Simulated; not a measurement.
The parent structure is SnSe2 in the CdI2 type structure (space group P-3m1, No. 164; a = 3.840 Å, c = 6.007 Å; layered, stacked along the Cartesian z axis). Axes: x lies along a and z along c of the hexagonal cell.

Level of theory: PBE-D3(BJ) (plane waves to 420 eV, PAW, scalar-relativistic without spin-orbit coupling).

Modification: a pure shear with ε_xz = ε_zx = 0.0200; the atoms relax in the strained cell.

**Question.** Predict the stress tensor and what it implies for the stiffness.

**Answer.** Stress of the strained cell less that of the base (GPa, compression positive):
```
   0.02    0.08   -0.43
   0.08    0.05   -0.06
  -0.43   -0.06    0.08
```

Then −Δσ/γ with γ = 2ε = 0.0400 gives secant stiffness values (nonlinear terms included at this strain): C55 ≈ 11 GPa.

Stability against distortions was not tested.

The program is a first-principles code.
